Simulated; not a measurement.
Y_Hf+V_O in monoclinic HfO2 (the name describes the start): one set of geometries, relaxed with PBE, evaluated (PAW, plane waves to 420 eV, 500 eV under r2SCAN) with PBE, r2SCAN.

Details: 96-site cell; 2×2×2 shifted k-points; start: the Hf site; O(1) 2.05 Å away; charged states image-corrected; no spin–orbit coupling; not converged in cell size; relaxed from one start, so a lower configuration may exist; flagged in the runs: a host whose relaxation on this sampling wasn't shown to rest, a strain field that reaches the edge of the cell.

```
quantity                                                                    PBE  r2SCAN
-------------------------------------------------------------------------  ----  ------
host gap (eV)                                                              4.04       …
ε(+1/0) above the VBM (eV)                                                 2.72       …
neutral formation energy against hcp Hf, O2 molecule in a box, hcp Y (eV)  5.31       …
largest moment on one atom at charge 0 (μB)                                0.06       …
```

Task: Given the lower rungs, what does r2SCAN give?

Result: 
- host gap (eV), r2SCAN: 4.54
- ε(+1/0) above the VBM (eV), r2SCAN: 2.97
- neutral formation energy against hcp Hf, O2 molecule in a box, hcp Y (eV), r2SCAN: 5.73
- largest moment on one atom at charge 0 (μB), r2SCAN: 0.06

The program is a code for electronic structure.
